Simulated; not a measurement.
**How far PBE and PBEsol part for MgAl2O4**

Base system: MgAl2O4 in the spinel structure (space group Fd-3m, No. 227; a = 8.169 Å).

(Cell as relaxed with PBE.)

Levels (PAW): PBE (420 eV, without spin-orbit coupling); PBEsol (420 eV, no spin-orbit coupling).

Each level relaxes its own structure.

```json
[
 {"quantity": "volume per atom", "PBE": "9.73 Å³", "PBEsol": "9.51 Å³"},
 {"quantity": "lattice parameter a", "PBE": "8.169 Å", "PBEsol": "8.106 Å"},
 {"quantity": "band gap", "PBE": "5.12 eV", "PBEsol": "5.21 eV"},
 {"quantity": "gap character", "PBE": "indirect, K–Γ (71 % along) → Γ", "PBEsol": "indirect, K–Γ (71 % along) → Γ"},
 {"quantity": "electron mass", "PBE": "0.37 mₑ", "PBEsol": "0.37 mₑ"}
]
```

PBE's volume per atom lies 0.22 Å³ above PBEsol's (2.3 %); PBE's lattice parameter a lies 0.063 Å above PBEsol's (0.8 %); PBE's band gap lies 0.082 eV below PBEsol's; the two agree on the gap character and electron mass. Neither level is exact; PBEsol is the comparison here, not a measurement.

Masses are band curvatures over ±0.01 Å⁻¹ around the edge. Stability against distortions was not tested.
